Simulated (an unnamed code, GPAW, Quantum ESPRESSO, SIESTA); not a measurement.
## Code comparison for PdI₂ (Pnnm, 6 atoms in the cell)

Self-consistent single point.

```
PdI2
1.0
    7.04285     0.00000     0.00000
    0.00000     8.03338     0.00000
    0.00000     0.00000     3.90736
Pd I
2 4
Direct
  0.00000   0.00000   0.00000
  0.50000   0.50000   0.50000
  0.30319   0.35933   0.00000
  0.69681   0.64067   0.00000
  0.80319   0.14067   0.50000
  0.19681   0.85933   0.50000
```

Shared settings, as the unnamed code writes them: kpoints.mp_grid.grid = 4 4 7; scf.occupations.method = fixed. Potentials and cutoffs stand in the table.

```tsv
code	model	pressure (GPa)	largest force (eV/Å)	gap on the mesh (eV)	cutoff
Quantum ESPRESSO	PBEsol, PseudoDojo standard norm-conserving (PBESOL) pseudopotentials	-2.33	0.397	0.682	85 Ry
SIESTA	GGA PBEsol, numerical atomic orbitals DZP, PseudoDojo PBEsol standard norm-conserving potentials (rewritten from UPF to PSML)	-2.84	0.140	0.571	grid 400 Ry
GPAW	PBEsol, GPAW PAW datasets PBEsol (made by gpaw-setup)	-1.79	0.262	0.672	600 eV
unnamed code	PBEsol, PAW files made with PBE	-2.28	0.387	0.691	default
```

Gaps are read on the mesh.

On the unnamed code's run: spin-orbit coupling is off.

The spread over the programs that give each value: pressure within 1.05 GPa; largest force within 0.257 eV/Å; gap on the mesh within 0.120 eV.

SIESTA uses small atom-centred bases, whose incompleteness enters pressures, forces and empty levels differently from a plane-wave cutoff. The unnamed code's pressure is given at a fixed set of plane waves, as the other plane-wave codes print theirs. In the force vectors, SIESTA (by 0.247) and GPAW (by 0.126) lie more than 0.08 eV/Å from the median of the plane-wave programs.

On the base mesh (2 2 3) the same programs gave: the unnamed code pressure -2.49 GPa, gap on the mesh 0.751 eV; Quantum ESPRESSO pressure -2.54 GPa, gap on the mesh 0.741 eV; GPAW pressure -2.01 GPa, gap on the mesh 0.733 eV; SIESTA pressure -3.08 GPa, gap on the mesh 0.626 eV.

The values differ from the base mesh's, so the mesh still matters here: the table compares the programs at equal settings.

The starting cell comes from a database of computed structures (which also holds hypothetical and non-ambient phases and stackings), without a prior relaxation at this level. Its lattice was rescaled by a random factor within 2.5 % of one.

Left out of this page: CP2K (on another mesh).

Keys are those of the unnamed code.
